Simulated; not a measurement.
Consider InP in the zinc blende structure (space group F-43m, No. 216).

```
InP
1.0
    0.00000     2.97976     2.97976
    2.97976     0.00000     2.97976
    2.97976     2.97976     0.00000
In P
1 1
Direct
  0.00000   0.00000   0.00000
  0.25000   0.25000   0.25000
```

Cartesian axes are those of the cell as printed.

All numbers come from PBE, without spin-orbit coupling.

Before the change:

| Property | Result |
|---|---|
| Band gap | 0.44 eV |
| Valence-band top at Γ | 0.00, 0.00, 0.00 eV |

Modification: a pure shear with ε_xy = ε_yx = 0.0143; the atoms relax in the strained cell.

Predict the new energy relative to the base, band gap and valence-band top at Γ.

The energy increases by 2.8 meV/atom; the band gap drops by 0.095 eV (0.44 eV → 0.35 eV); the valence-band top at Γ (three highest levels, from the VBM) goes from 0.00, 0.00, 0.00 eV to 0.00, -0.10, -0.17 eV.

No phonon test of stability was made.
